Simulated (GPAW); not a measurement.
A self-consistent single point of ScCl₃ (R-3, 8 atoms in the cell) with GPAW.

Method: PBEsol, GPAW PAW datasets PBEsol (made by gpaw-setup) (plane waves; GPAW).

The change in words: lattice scaled by 0.98. Reference geometry:
```
CELL_PARAMETERS angstrom
      3.20436     1.85004     6.08369
     -3.20436     1.85004     6.08369
      0.00000    -3.70008     6.08369
ATOMIC_POSITIONS crystal
  Sc 0.33332 0.33332 0.33332
  Sc 0.66668 0.66668 0.66668
  Cl 0.71815 0.43702 0.07745
  Cl 0.28185 0.56298 0.92255
  Cl 0.07745 0.71815 0.43702
  Cl 0.92255 0.28185 0.56298
  Cl 0.43702 0.07745 0.71815
  Cl 0.56298 0.92255 0.28185
```

Reference input (self-consistent single point, DFT PBEsol, plane waves, GPAW PAW datasets PBEsol (made by gpaw-setup)): mode = pw; ecut = 800 eV; xc = PBEsol; kpts = 4 4 4; mesh shift (steps) = 0 0 0; occupations.name = fermi-dirac; occupations.width = 0.02 eV; nbands = -8; convergence.forces = 0.001 eV/Å; convergence.bands = -6; symmetry.symmorphic = false; symmetry.tolerance = 0.0005. This run's input differs from it in these lines:

```diff
@@ -5,5 +5,5 @@
 atoms = Atoms(['Sc', 'Sc', 'Cl', 'Cl', 'Cl', 'Cl', 'Cl', 'Cl'],
-              cell=[[3.204360, 1.850038, 6.083690],
-                    [-3.204360, 1.850038, 6.083690],
-                    [0.000000, -3.700076, 6.083690]],
+              cell=[[3.140273, 1.813037, 5.962016],
+                    [-3.140273, 1.813037, 5.962016],
+                    [0.000000, -3.626074, 5.962016]],
               scaled_positions=[[0.333320, 0.333320, 0.333320],
```

Output (repeated stretches shortened):

```
     iter     time        total  log10-change:
                         energy   eigst   dens  force
iter:   1 --:--:--   -39.283348   +0.66
iter:   2 --:--:--   -39.479354   +0.16  -1.30
iter:   3 --:--:--   -39.333455   -0.46  -1.32
iter:   4 --:--:--   -38.899529   -0.72  -1.37
iter:   5 --:--:--   -38.932102   -1.29  -1.71
   [... 2 lines left out ...]
iter:   8 --:--:--   -39.059673   -2.22  -1.80
iter:   9 --:--:--   -39.005237   -2.25  -1.88
iter:  10 --:--:--   -38.925114   -1.69  -2.02
iter:  11 --:--:--   -38.941196   -1.82  -2.48
iter:  12 --:--:--   -38.928305c  -2.32  -2.24
iter:  13 --:--:--   -38.925787c  -2.62  -2.56
   [... lines left out ...]
iter:  27 --:--:--   -38.926340c  -5.68  -3.50
iter:  28 --:--:--   -38.926358c  -4.97  -3.56
iter:  29 --:--:--   -38.926334c  -5.54  -3.74
iter:  30 --:--:--   -38.926334c  -5.96  -4.02c
iter:  31 --:--:--   -38.926334c  -6.20  -4.04c
iter:  32 --:--:--   -38.926333c  -5.89  -4.22c
iter:  33 --:--:--   -38.926334c  -6.46  -4.39c
iter:  34 --:--:--   -38.926333c  -6.94  -4.49c
iter:  35 --:--:--   -38.926333c  -7.26  -4.57c
iter:  36 --:--:--   -38.926333c  -7.60c -4.70c
iter:  37 --:--:--   -38.926333c  -7.66c -4.95c -2.61
iter:  38 --:--:--   -38.926333c  -7.73c -5.01c -2.98
iter:  39 --:--:--   -38.926333c  -7.96c -5.18c -3.06c
Converged after 39 iterations.

Dipole moment: (-0.000000, 0.000000, 0.000000) |e|*Ang

Energy contributions relative to reference atoms: (reference = -116744.816390)

Kinetic:        +41.377127
Potential:      -46.110474
External:        +0.000000
XC:             -34.846667
Entropy (-ST):   -0.000000
Local:           +0.653680
SIC:             +0.000000
--------------------------
Free energy:    -38.926333
Extrapolated:   -38.926333

Showing only first 2 kpts
 Kpt  Band  Eigenvalues  Occupancy
  0    30      0.41298    2.00000
  0    31      0.47762    2.00000
  0    32      4.68736    0.00000
  0    33      4.68946    0.00000

  1    30      0.23649    2.00000
  1    31      0.35092    2.00000
  1    32      4.32618    0.00000
  1    33      4.40870    0.00000

Fermi level: 2.36533

Gap: 3.829 eV
Transition (v -> c):
   [... lines left out ...]
Direct gap: 3.932 eV
   [... lines left out ...]
  2 Cl    0.14580    0.00013    0.27652
  3 Cl   -0.14580   -0.00013   -0.27652
  4 Cl   -0.07301    0.12620    0.27652
  5 Cl    0.07301   -0.12620   -0.27652
  6 Cl   -0.07279   -0.12633    0.27652
  7 Cl    0.07279    0.12633   -0.27652

Stress tensor:
    -0.012020     0.000000     0.000000
     0.000000    -0.012020    -0.000000
     0.000000    -0.000000    -0.013235
Stress (GPa, Voigt): [-1.9258 -1.9258 -2.1205 -0.      0.      0.    ]
```

The run converged in 39 iterations. GPAW prints stress with tension positive. Against the reference run the free energy rises by 3.5 meV/atom, the pressure goes from -1.18 to 1.99 GPa, the largest force goes from 0.219 to 0.313 eV/Å and the gap on the mesh goes from 3.729 to 3.829 eV.

The starting cell comes from a database of computed structures (which also holds hypothetical and non-ambient phases and stackings), without a prior relaxation at this level. For this run, on top of that: lattice scaled by 0.98.

Cost on one core of a shared machine: roughly 7 min.
